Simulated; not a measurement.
Start from NbN in the rock salt structure (space group Fm-3m, No. 225; relaxed with 0.1 eV smearing).

```cif
data_N4Nb4
_chemical_formula_sum 'N4 Nb4'
_space_group_name_H-M_alt 'Fm-3m'
_space_group_IT_number 225
_space_group_name_Hall '-F 4 2 3'
_cell_length_a 4.42206
_cell_length_b 4.42206
_cell_length_c 4.42206
_cell_angle_alpha 90.000
_cell_angle_beta 90.000
_cell_angle_gamma 90.000
loop_
_atom_site_label
_atom_site_type_symbol
_atom_site_symmetry_multiplicity
_atom_site_Wyckoff_symbol
_atom_site_fract_x
_atom_site_fract_y
_atom_site_fract_z
_atom_site_occupancy
N1 N 4 a 0.00000 0.00000 0.00000 1
Nb1 Nb 4 b 0.50000 0.50000 0.50000 1
```
(The calculation used a cell of 2 atoms; values per cell refer to that cell.)

All numbers come from DFT with PBE, PAW potentials and a 420 eV plane-wave cutoff, scalar-relativistic without spin-orbit coupling.

Before the change:

The pressure comes out as 0.0 GPa and the band gap comes out as zero.

One thing is altered: an isotropic linear strain of −2.43 %, atoms relaxed at fixed cell.

### Question
Predict the new pressure.

### Answer
The pressure goes from zero to 26.6 GPa.

### Question
How does this affect the energy relative to the base?

### Answer
The energy increases by 60 meV/atom.

### Question
What does the calculation give for the band gap after the change?

### Answer
The band gap stays zero.

No symmetry-breaking start was tried, so stability is untested. All final runs are without spin polarisation.
